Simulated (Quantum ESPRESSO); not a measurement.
Quantum ESPRESSO run on RuO2 (P1, 6 atoms in the cell): self-consistent single point.

Level of theory: PBE, GBRV 1.5 ultrasoft (PBE) pseudopotentials (plane waves; Quantum ESPRESSO).

The change in words: atoms moved at random. Reference geometry:
```yaml
crystal:
  lattice:
    - [4.43274, 0.00000, 0.00000]
    - [0.00000, 4.43274, 0.00000]
    - [0.00000, 0.00000, 3.07680]
  atoms:
    - { symbol: Ru, position: [0.50000, 0.50000, 0.50000] }
    - { symbol: Ru, position: [0.00000, 0.00000, 0.00000] }
    - { symbol: O, position: [0.80544, 0.19456, 0.50000] }
    - { symbol: O, position: [0.19456, 0.80544, 0.50000] }
    - { symbol: O, position: [0.30544, 0.30544, 0.00000] }
    - { symbol: O, position: [0.69456, 0.69456, 0.00000] }
```

Reference input (self-consistent single point, DFT, PBE, plane waves, GBRV 1.5 ultrasoft (PBE) pseudopotentials): ecutwfc = 40 Ry; ecutrho = 320 Ry; occupations = smearing; smearing = gauss; degauss = 0.0073499 Ry; potentials = {Ru: ru_pbe_v1.2.uspp.F.UPF, O: o_pbe_v1.2.uspp.F.UPF}; K_POINTS = automatic 6 6 9 0 0 0; conv_thr = 1e-10 Ry; mixing_beta = 0.3. This run's input differs from it in these lines:

```diff
@@ -26,8 +26,8 @@
 ATOMIC_POSITIONS {alat}
-Ru    0.5000000000    0.5000000000    0.3470541046
-Ru    0.0000000000    0.0000000000    0.0000000000
-O     0.8054400000    0.1945600000    0.3470541046
-O     0.1945600000    0.8054400000    0.3470541046
-O     0.3054400000    0.3054400000    0.0000000000
-O     0.6945600000    0.6945600000    0.0000000000
+Ru    0.5107550000    0.5068180000    0.3365772353
+Ru    0.0145040000   -0.0107790000    0.0035302344
+O     0.7932010000    0.1895800000    0.3553486977
+O     0.1984210000    0.8016690000    0.3531171398
+O     0.2914020000    0.3159340000   -0.0139980803
+O     0.6917180000    0.6967780000    0.0065877810
 K_POINTS {automatic}
```

Log, with long lists cut:

```
     Self-consistent Calculation

     iteration #  1     ecut=    40.00 Ry     beta= 0.30

     negative rho (up, down):  1.542E-01 0.000E+00

     total energy              =    -516.90846902 Ry
     estimated scf accuracy    <       3.17602087 Ry

     iteration #  2     ecut=    40.00 Ry     beta= 0.30

     negative rho (up, down):  1.551E-01 0.000E+00

     total energy              =    -517.50373842 Ry
     estimated scf accuracy    <       0.29481449 Ry

     iteration #  3     ecut=    40.00 Ry     beta= 0.30

     negative rho (up, down):  1.553E-01 0.000E+00

     total energy              =    -517.50552067 Ry
     estimated scf accuracy    <       0.59007967 Ry

   [... 11 blocks of this kind left out ...]

     iteration # 15     ecut=    40.00 Ry     beta= 0.30

     negative rho (up, down):  1.576E-01 0.000E+00

     total energy              =    -517.55182970 Ry
     estimated scf accuracy    <          2.5E-10 Ry

     iteration # 16     ecut=    40.00 Ry     beta= 0.30

     negative rho (up, down):  1.576E-01 0.000E+00
     End of self-consistent calculation

     Number of k-points >= 100: set verbosity='high' to print the bands.

     the Fermi energy is    13.9671 ev

!    total energy              =    -517.55182971 Ry
     estimated scf accuracy    <          7.4E-11 Ry
     smearing contrib. (-TS)   =      -0.00144561 Ry
     internal energy E=F+TS    =    -517.55038410 Ry

     convergence has been achieved in  16 iterations

     negative rho (up, down):  1.576E-01 0.000E+00

     Forces acting on atoms (cartesian axes, Ry/au):

     atom    1 type  1   force =    -0.06369790   -0.04688949    0.04425271
     atom    2 type  1   force =    -0.07405013    0.05486711    0.01127107
     atom    3 type  2   force =     0.04436413   -0.02690535   -0.01719940
     atom    4 type  2   force =     0.01426008    0.00260991   -0.01544316
   [... lines left out ...]
     Total force =     0.161226     Total SCF correction =     0.000024
   [... lines left out ...]

     negative rho (up, down):  1.576E-01 0.000E+00
          total   stress  (Ry/bohr**3)                   (kbar)     P=      171.03
   0.00111914  -0.00001312  -0.00018694          164.63       -1.93      -27.50
  -0.00001312   0.00119919  -0.00017803           -1.93      176.41      -26.19
  -0.00018694  -0.00017803   0.00116957          -27.50      -26.19      172.05

   JOB DONE.
```

The run converged in 16 iterations. Against the reference run the free energy rises by 47.2 meV/atom, the pressure goes from 16.22 to 17.10 GPa and the largest force goes from 0.032 to 2.387 eV/Å.

The starting cell comes from a database of computed structures (which also holds hypothetical and non-ambient phases and stackings), without a prior relaxation at this level. Its lattice was rescaled by a random factor within 2.5 % of one. For this run, on top of that: atoms moved at random. Spin polarisation is off. With a pressure of about 17 GPa the cell is away from its equilibrium volume at this level. Forces in this geometry exceed 1 eV/Å.

Cost on one core of a shared machine: roughly 2 min.
